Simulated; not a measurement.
For Hf₂N (P4₂/mnm, No. 136, 6 atoms in the cell; start mp-864647), PBEsol (PAW) gives:

| Item | Value |
|---|---|
| equilibrium lattice constant a | 5.296 Å |
| lattice parameter c | 3.227 Å |
| bulk modulus | 205 GPa |
| cohesive energy | 7.86 eV/atom |

### Question
What does r²SCAN (PAW) give for the same quantities?

### Answer

- lattice constant a: 5.326 Å (increases by 0.6 %)
- lattice parameter c: 3.249 Å (rises by 0.7 %)
- bulk modulus: 202 GPa (shrinks by 1.5 %)
- cohesive energy: 7.19 eV/atom (falls by 0.67 eV/atom)

Changes are worked out from the printed values.

Unless a cell is named, each level is at its own relaxed cell (PBEsol 15.08, r²SCAN 15.36 Å³/atom).

Levels without +SOC leave out spin–orbit coupling, which shifts energies and cells of such heavy elements.

Caveats: the bulk modulus is −V dP/dV from two relaxed cells at ±2 % in volume (PBEsol, r²SCAN); the relaxation could not lower the start's symmetry, so the cell can be a saddle point above a distorted one (PBEsol, r²SCAN). The program's density-functional and Hartree–Fock values are scalar-relativistic unless marked +SOC, with PAW data made under PBE.

A start named mp-… is a Materials Project structure, which need not be a measured phase.
